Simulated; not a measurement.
Input and output of a self-consistent single point for a sheet of CdI₂ (3 atoms in the cell) (unnamed code).

Method of the run: PBE (plane waves, PAW; the unnamed code).

```
CdI2
1.0
    4.24000     0.00000     0.00000
   -2.12000     3.67195     0.00000
    0.00000     0.00000    17.44736
Cd I
1 2
Direct
  0.00030   0.98927   0.50256
  0.33322   0.66715   0.59224
  0.66648   0.34358   0.40520
```

Reference input (self-consistent single point, DFT, PBE, plane waves, default PAW files): basis.ecutwfc = 30.9 Ry; kpoints.mp_grid.grid = 6 6 1; hamiltonian.xc = pbe; hamiltonian.pseudopotentials = {kind: paw} (the program's default PAW files); scf.occupations.method = fermi_dirac; scf.occupations.width = 0.0073 Ry. This run's input differs from it in these lines:

Unnamed-code input:
```diff
@@ -12,3 +12,3 @@
 kpoints:
-  mp_grid: { grid: [6, 6, 1] }
+  mp_grid: { grid: [7, 7, 1] }
 hamiltonian:
```

Output (repeated stretches shortened):

```
SCF iter   1: F=—  HF=-23281.921694 eV  |F-HF|=—  |Δ(HF+E_count)|=         —  Δρ=5.99e-4  dr2=1.64e-3  ethr=1.77e-3  ⟨swp⟩=12.2  Hψ=4817  notcnv=0
all-band conjugate gradients solve this SCF's bands
preconditioner: auto → Resta (q_TF=auto, 2.084 Å⁻¹)
SCF iter   2: F=—  HF=-23281.923184 eV  |F-HF|=—  |Δ(HF+E_count)|=   1.49e-3  Δρ=4.05e-4  dr2=7.83e-4  ethr=3.03e-6  ⟨swp⟩=3.2  Hψ=1805  notcnv=0  defer=17
   [... lines left out ...]
iter 6 met the thresholds in force, and the SCF goes on: an eigenvalue changes by 14.86 meV, over its tolerance of 10.00 meV (output.eigenvalues, Limitations)
SCF iter   6: F=-23281.923444 eV  HF=-23281.923444 eV  |F-HF|=1.35e-7  |Δ(HF+E_count)|=   1.27e-6  Δρ=5.62e-6  dr2=7.84e-8  ethr=1.85e-10  ⟨swp⟩=12.6  Hψ=4389  notcnv=0
SCF iter   7: F=-23281.923444 eV  HF=-23281.923444 eV  |F-HF|=1.69e-8  |Δ(HF+E_count)|=   1.45e-7  Δρ=1.61e-6  dr2=6.31e-9  ethr=1.45e-10  ⟨swp⟩=6.8  Hψ=3696  notcnv=0
SCF 1 converged in 7 iterations: F = -23281.923444 eV  dr2 = 6.31e-9
an eigenvalue changed by more than its tolerance at an iteration that met the thresholds in force, so the SCF went on 1 time …
Free energy (F): -23281.923444 eV
Internal energy: -23281.923442 eV  (E = F + TS)
E sigma→0 (E₀):  -23281.923443 eV
Entropy (-TS):   -0.000001 eV (-0.000 meV/atom)
Fermi energy:    0.018464 eV
--- Forces (eV/Å), atoms counted from 1 ---
  atom   1  Cd    -0.09518406     0.17467799    -0.41467613
  atom   2  I      0.05106400    -0.07050794     0.88936750
  atom   3  I      0.04411936    -0.10416872    -0.47469000
--- Stress (GPa, compression-positive) ---
        1.257214      -0.021606       0.002925
       -0.021606       1.213608       0.039293
        0.002925       0.039293       1.296054
  P = ⅓ Tr σ = 1.2556 GPa (12.556 kbar)
  The stress holds the Pulay correction. Without it, at fixed plane waves, as pw.x and ABINIT print it: P = 1.2445 GPa
```

The run converged in 7 iterations. Against the reference run the free energy stays essentially unchanged (within 1 meV/atom), the largest force hardly changes (0.893 to 0.894 eV/Å) and the gap on the mesh goes from 2.596 to 2.674 eV.

The starting cell was generated: these elements placed on a structure prototype, without a prior relaxation; it need not be a known phase or ordering of this composition. Its atoms were displaced at random. Spin-orbit coupling is off. Another mesh or the band path of this cell gives a smaller gap, so this value is not converged in the mesh.
